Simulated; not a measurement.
Take Rh in the fcc (Cu type) structure (space group Fm-3m, No. 225; relaxed with 0.1 eV smearing) as the base.

```
CELL_PARAMETERS angstrom
      0.00000     1.91608     1.91608
      1.91608     0.00000     1.91608
      1.91608     1.91608     0.00000
ATOMIC_POSITIONS crystal
  Rh 0.00000 0.00000 0.00000
```

Cartesian axes are those of the cell as printed.

The values are results of an electronic-structure code, PBE, PAW, cutoff 420 eV, no spin-orbit coupling, earlier PAW set, not measurements.

Strains are applied to the cell and any free atomic positions relax; under biaxial strain the out-of-plane vector relaxes too; under stress the whole cell relaxes.

One change was made to it. Results:

| quantity | base | after |
|---|---|---|
| energy relative to the base (free energy F) | 0 meV/atom | +9.4 meV/atom |
| volume per atom | 14.07 Å³ | 13.94 Å³ |

What was done to the base?
A) biaxial strain +3.58 %, plane normal [110], relaxed out of plane
B) uniaxial stress, 8 GPa compression along z
C) biaxial strain −0.82 %, plane normal [110], relaxed out of plane

B, uniaxial stress, 8 GPa compression along z. For comparison, the energy relative to the base in the other runs: biaxial strain +3.58 %, plane normal [110], relaxed out of plane gives +54 meV/atom; biaxial strain −0.82 %, plane normal [110], relaxed out of plane gives +3.2 meV/atom.

A biaxial case was relaxed in a doubled cell and then solved in the primitive one. Stability under load was not tested beyond the relaxation. All final runs are without spin polarisation. Rh lies near a magnetic instability that expansion can trigger; it was not tested.
